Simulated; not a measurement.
## WS2, element substitutions

Start from WS2 in the 2H-MoS2 type structure (space group P6_3/mmc, No. 194; a = 3.1148 Å, c = 11.7731 Å; layered, stacked along the Cartesian z axis).

Each row replaces one element on all its sites; cell and atoms are relaxed.

Calculations: PBEsol-D3(BJ)/PAW, no spin-orbit coupling.

| variant | lattice parameter a | c/a ratio |
|---|---|---|
| base | 3.115 Å | 3.780 |
| W → P | ___ | ___ |
| S → Mo | 2.719 Å | 5.287 |
| S → Ru | 2.717 Å | 4.779 |

### Question
Complete the table.

### Answer

- W → P, lattice parameter a: 3.068 Å
- W → P, c/a ratio: 3.909

Whether these cells are dynamically stable was not tested. As relaxed here, PS2, Mo2W and Ru2W are hypothetical phases, not in the database extracts checked. The final runs are not spin-polarised. Mo2W and Ru2W changed shape or symmetry markedly on relaxing and may have left the parent's structure type. The program warned that a D3 coordination switch lies within reach, so dispersion energies are less smooth here.
